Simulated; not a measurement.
```cif
data_Fe2
_chemical_formula_sum 'Fe2'
_space_group_name_H-M_alt 'P63/mmc'
_space_group_IT_number 194
_space_group_name_Hall '-P 6c 2c'
_cell_length_a 2.42741
_cell_length_b 2.42741
_cell_length_c 3.84547
_cell_angle_alpha 90.000
_cell_angle_beta 90.000
_cell_angle_gamma 120.000
loop_
_atom_site_label
_atom_site_type_symbol
_atom_site_symmetry_multiplicity
_atom_site_Wyckoff_symbol
_atom_site_fract_x
_atom_site_fract_y
_atom_site_fract_z
_atom_site_occupancy
Fe1 Fe 2 c 0.33333 0.66667 0.25000 1
```

The cell is a database entry relaxed within its symmetry; it need not be the phase found at ambient conditions. The iron is treated as non-magnetic, at zero pressure; magnetic order, which can change the stiffness and expansion of hcp iron, is left out.

Problem. What linear thermal expansion coefficients do quasi-harmonic lattice dynamics on PBEsol give at 550 K, and what isobaric heat capacity per mole of Fe atoms and Grüneisen parameter?

Solution. α in the basal plane = 6.7 × 10⁻⁶ K⁻¹; α along c = 12.4 × 10⁻⁶ K⁻¹; C_P = 26.3 J/(mol K); γ = 1.83. The crystal is held in this phase throughout; melting and phase transitions are not modelled.

The PAW data sets were generated under PBE and serve the other functionals too.
